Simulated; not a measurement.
Defect calculation: Al on the Ta site in epsilon TaN

These are PBE, PAW (plane waves to 420 eV) values and carry that method's errors. Cell and caveats: 72-site cell; 4×4×4 Γ-centred k-points; start: the Ta(1) site; no spin–orbit coupling; energies good to tenths of an eV; the relaxation kept the symmetry of the starting site; flagged in the runs: a host that isn't quite at rest in this cell.

Neighbours after relaxation, in Å: of the Al atom: N 1.94, N 1.94, N 1.94, Ta 2.98, Ta 2.98.

Formation energies E_f are those of the neutral cell. Chemical conditions: N-richest allowed (Δμ(Ta) = -1.66 eV, Δμ(Al) = -2.07 eV, bounded by Ta3N5 (Cmcm), wurtzite AlN; only phases computed here count, gases as isolated molecules at 0 K); Ta-richest allowed (Δμ(Ta) = -0.41 eV, Δμ(Al) = -0.82 eV, bounded by Ta2N (P-31m), wurtzite AlN; only phases computed here count, gases as isolated molecules at 0 K). Reference phases: Al: fcc Al, Ta: bcc Ta.

| charge | moment (μB) | point group | largest move off a lattice site (Å) | E_f, N-richest allowed (eV) | E_f, Ta-richest allowed (eV) |
|---|---|---|---|---|---|
| 0 | not spin-polarised | D3h | 0.11 | 1.79 | 1.79 |

Point groups are those of the whole cell at tolerances of 0.03 and 0.1 Å ("near" where only the looser one holds); none is given for unsettled states.

Flagged in the runs: a host that isn't quite at rest in this cell.

All states together cost about 30 core-minutes (a rough figure).
